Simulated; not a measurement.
# Electron-phonon data for NiAl (Pm-3m)

Input:

```yaml
crystal:
  lattice:
    - [2.83266, 0.00000, 0.00000]
    - [0.00000, 2.83266, 0.00000]
    - [0.00000, 0.00000, 2.83266]
  atoms:
    - { symbol: Al, position: [0.50000, 0.50000, 0.50000] }
    - { symbol: Ni, position: [0.00000, 0.00000, 0.00000] }
```

Calculation: LDA, DFPT electron-phonon coupling, linearised Boltzmann equation (plane waves, PAW, scalar-relativistic). Condition of this run: functional LDA. Cell: relaxed with this functional, without spin-orbit coupling.

| Property | Result |
|---|---|
| resistivity at 300 K | 5.6 μΩ·cm |
| electron-phonon coupling λ | 0.28 |
| transport coupling λ_tr | 0.33 |
| logarithmic mean phonon energy | 19.9 meV |
| density of states at the Fermi level | 0.39 states/(eV·spin·cell) |
| Drude plasma energy | 7.3 eV |
| Hall coefficient at 300 K | 3.8 ×10⁻¹¹ m³/C |
| Tc for μ* = 0.10 (anisotropic Eliashberg) | below 1 K |
| Tc for μ* = 0.13 (anisotropic Eliashberg) | below 1 K |

A metal at this level (no band gap). Only scattering by harmonic phonons is included (no impurities, grain boundaries, electron-electron scattering or thermal expansion). Spin-orbit coupling is left out. The self-energy correction of the phonons between q points moved λ by about 7 %. The run warned that the eigensolver left some states short of its tolerance. Halving the electron mesh (28x28x28) moves the resistivity by up to 13 % at 300 K, the coupling by up to 2 %. Smearing 0.20 eV; phonons on a 5x5x5 q mesh, which this run doesn't test and which matters most at low temperature. Tc comes from the anisotropic Migdal-Eliashberg equations with μ*, a chosen number, referred to 24 meV.

Treated as nonmagnetic (a ferromagnetic start lost its moment, other orders weren't tried): NiAl (Pm-3m).
